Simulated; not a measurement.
## Ge (model structure, within 0.1 Å of Fd-3m, No. 227, 2 atoms in the cell): properties by level of theory

```
level (code)     bulk modulus B0 (GPa)  cohesive energy (eV/atom)  band gap (eV)
---------------  ---------------------  -------------------------  -------------
LDA                      71.1                 (withheld)           0.00
PBEsol                   66.6                       4.15           0.00
r²SCAN                   71.5                       3.88           0.35
```

**Question.** What belongs in the gaps?

**Answer.** 
- LDA, cohesive energy (eV/atom): 4.59

Computed values are for a static lattice. Spin–orbit coupling is included only where a level's name says +SOC; with heavier elements it mostly lowers gaps and can invert bands. A gap of zero means that the bands touch or overlap; how far they overlap is not shown.  The LDA and PBEsol band gaps are at the PBE-D3(BJ) cell, the r²SCAN gap at that level's own equilibrium cell. Cutoffs and k meshes differ between the levels. The program's density-functional and Hartree–Fock values are scalar-relativistic unless marked +SOC, with PAW data made under PBE.

Caveats: the bulk modulus is −V dP/dV from two relaxed cells at ±2 % in volume (LDA, PBEsol, r²SCAN). The program's density-functional and Hartree–Fock values are scalar-relativistic unless marked +SOC, with PAW data made under PBE.

Unless a cell is named, each level is at its own relaxed cell (LDA 22.21, PBEsol 22.85, r²SCAN 22.84 Å³/atom).

Free atoms are spin-polarised, in the lowest state found; at levels without +SOC their spin–orbit coupling is left out.

A model structure was made by putting elements into a prototype or built by hand; here it ended with the formula and space group of a phase in our tables.
